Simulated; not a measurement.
SiS2 under a change: uniaxial strain ε_xx = −0.38 %

The parent structure is SiS$_{2}$ (space group I-42d, No. 122; a = 5.5559 Å, c = 8.6945 Å). Axes: x, y, z lie along a, b, c of the conventional cell.

The change: uniaxial strain ε_xx = −0.38 %, all other strain components held at zero; the atoms relax in the strained cell.

The values are results of r2SCAN, PAW, 500 eV (scalar-relativistic without spin-orbit coupling), earlier PAW set, not measurements. k-mesh 8×8×8 (Γ-centred); smearing 0.05 eV (Fermi–Dirac).

- Volume per atom: 22.28 Å³ (base 22.37 Å³)
- Space group: I2_12_12_1 (No. 24) (base I-42d (No. 122))
- Energy relative to the base (free energy F): +0.1 meV/atom
- Pressure (mean of the normal stresses, compression positive): 0.11 GPa (base 0.00 GPa)
- Band gap: 3.52 eV (base 3.54 eV)
- Gap character: indirect, Σ₀ → Γ
- Smallest direct gap: 3.68 eV (base 3.70 eV)
- Electron mass: 0.38 mₑ along z, 0.61 mₑ across (at Γ) (base 0.38 mₑ along c, 0.61 mₑ across (at Γ))
- Hole mass: 1.5 mₑ along y, 1.0 mₑ across (at S)
- Stress (xx, yy, zz, yz, xz, xy; compression positive): (0.23, -0.01, 0.12, 0.00, 0.00, 0.00) GPa

Final structure:

```
SiS2
1.0
   -2.76742     2.77797     4.34724
    2.76742    -2.77797     4.34724
    2.76742     2.77797    -4.34724
Si S
2 4
Cartesian
  0.00000   2.77797   2.17166
  0.00000   0.00000   0.00196
  1.38371   1.21163  -1.08681
  1.21004   4.16696   1.08681
  1.38371   1.56634   3.26043
  1.55738  -1.38899   5.43405
```

Masses are band curvatures over ±0.01 Å⁻¹ around the edge. Whether these cells are dynamically stable was not tested. Labels are those of the standard path for the cell's own space group.
